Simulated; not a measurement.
# Several settings converged on a (110) slab of RuAl (cut from a parent of space group no. 221; 10 atoms in the cell)

```yaml
crystal:
  lattice:
    - [2.97505, 0.00000, 0.00000]
    - [0.00000, 4.20736, 0.00000]
    - [0.00000, 0.00000, 22.41472]
  atoms:
    - { symbol: Al, position: [0.50000, 0.25000, 0.31229] }
    - { symbol: Ru, position: [0.00000, 0.75000, 0.31229] }
    - { symbol: Al, position: [0.50000, 0.75000, 0.40614] }
    - { symbol: Ru, position: [0.00000, 0.25000, 0.40614] }
    - { symbol: Al, position: [0.50000, 0.25000, 0.50000] }
    - { symbol: Ru, position: [0.00000, 0.75000, 0.50000] }
    - { symbol: Al, position: [0.50000, 0.75000, 0.59385] }
    - { symbol: Ru, position: [0.00000, 0.25000, 0.59385] }
    - { symbol: Al, position: [0.50000, 0.25000, 0.68771] }
    - { symbol: Ru, position: [0.00000, 0.75000, 0.68771] }
```

Base method: PBE (plane waves, PAW).

Base settings: basis.ecutwfc = 30.9 Ry; kpoints.mp_grid.grid = 7 5 1; hamiltonian.xc = pbe; hamiltonian.pseudopotentials = {kind: paw} (the program's default PAW files); scf.occupations.method = fermi_dirac; scf.occupations.width = 0.0073 Ry.

The count of work is k-points × plane waves × bands × iterations; it is no time. 

**The vacuum**

The mesh stays at the base's, so the ladder's end is converged at best in this setting alone.

Only quantities that move along the ladder and can be compared are tabulated.

```csv
vacuum between outermost atoms (Å),free energy less the last step's (meV/atom),largest difference of a force vector from the last step's (eV/Å),count of work / last
3.0,-143.04,1.104,0.26
4.0,-44.31,0.442,0.36
5.0,-6.85,0.097,0.35
6.0,-0.95,0.011,0.33
7.0,-0.14,0.002,0.35
8.0,-0.01,0.001,0.37
10.0,0.01,0.000,0.42
12.0,0.00,0.000,0.46
14.0,0.00,0.000,0.51
17.0,0.00,0.000,0.58
20.0,0.00,0.000,0.74
25.0,0.00,0.000,0.87
30.0,0.00,0.000,1.0
```

Smallest vacuum between outermost atoms (Å) that holds the forces within 0.02 eV/Å of the last step, with all finer ones: 6.0, at 0.33 of the last step's count of work; the step before is off by 0.097 eV/Å.

Smallest vacuum between outermost atoms (Å) that holds the free energy within 0.5 meV/atom of the last step, with all finer ones: 7.0, at 0.35 of the last step's count of work; the step before is off by 0.95 meV/atom.

**The plane-wave cutoff**

The mesh stays at the base's, so the ladder's end is converged at best in this setting alone.

Only quantities that move along the ladder and can be compared are tabulated.

```csv
basis.ecutwfc,free energy less the last step's (meV/atom),largest difference of a force vector from the last step's (eV/Å),count of work / last
15.4 Ry,3288.54,0.278,0.16
18.4 Ry,795.18,0.093,0.21
21.7 Ry,124.51,0.040,0.24
26.1 Ry,7.79,0.002,0.28
30.9 Ry,1.70,0.001,0.35
37.1 Ry,0.41,0.000,0.47
46.3 Ry,0.13,0.000,0.65
61.7 Ry,0.00,0.000,1.0
```

Coarsest basis.ecutwfc that holds the free energy within 5 meV/atom of the last step, with all finer ones: 30.9 Ry, at 0.35 of the last step's count of work; the step before is off by 7.8 meV/atom.

Coarsest basis.ecutwfc that holds the forces within 0.02 eV/Å of the last step, with all finer ones: 26.1 Ry, at 0.28 of the last step's count of work; the step before is off by 0.040 eV/Å.

On the base run: the starting cell has typed, rounded lattice constants, without a prior relaxation at this level. The slab is cut from that crystal, and its faces are unrelaxed. Its lattice was rescaled by up to half a per cent. Spin polarisation is off.

Left out of this page: 1 run of the series outside the window shown, repeating another row's setting, or not comparable.

Keys are those of the program.
